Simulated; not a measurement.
Consider a 16-atom cell of In(P,As,Sb) started in the zinc blende structure, site fractions P 0.125, As 0.500, Sb 0.375, short-range order -0.05 among the nearest mixed sites (0 is random, a negative value favours unlike neighbours), space group R3m at the end, an ordered arrangement that its symmetry holds. Its start:

```xyz
16
Lattice="0.0147 6.3169 6.3169 6.3169 0.0147 6.3169 6.3169 6.3169 0.0147" Properties=species:S:1:pos:R:3 pbc="T T T"
In     0.2026     0.0210     0.0210
In     3.0162     3.1201    -0.1349
In     3.0162    -0.1349     3.1201
In     6.4522     3.3012     3.3012
In    -0.0339     3.1171     3.1171
In     3.1868     6.3379     3.3684
In     3.1868     3.3684     6.3379
In     6.2859     6.1820     6.1820
As     1.6312     1.6199     1.6199
Sb     4.6939     4.7138     1.5428
Sb     4.6939     1.5428     4.7138
P      7.9256     4.7746     4.7746
As     1.5339     4.6850     4.6850
As     4.7857     7.9368     4.7970
As     4.7857     4.7970     7.9368
Sb     7.8796     7.8597     7.8597
```

The mixing enthalpy is taken against the end members in the zinc blende type, relaxed in the same cell and mesh.

Calculation: PBE (plane waves to 420 eV, PAW). Spin–orbit coupling is left out; with elements this heavy it can move edges by tenths of an eV. Its k-point mesh 4×4×4, Fermi–Dirac width 0.01 eV.

```tsv
end member	weight	volume per atom (Å³)	PBE gap (eV)
InP	0.125	26.46	0.44
InAs	0.500	29.65	0.00
InSb	0.375	36.43	0.00
```

Q: Predict the alloy's volume, bond lengths, mixing enthalpy and gap.

A: The volume per atom is 31.73 Å³, the As–In bonds is 2.713 Å on average, from 2.678 to 2.758 (16) and the In–Sb bonds is 2.817 Å on average, from 2.799 to 2.846 (12). The In–P bonds comes out as 2.647 Å on average, from 2.598 to 2.663 (4). The mixing enthalpy per site of the mixed sublattice is 61 meV and the departure of the mean lattice parameter from Vegard's line comes out as under 0.15 %, inside the noise of the relaxations. The PBE gap over the mesh and listed points off it is closed or nearly so.
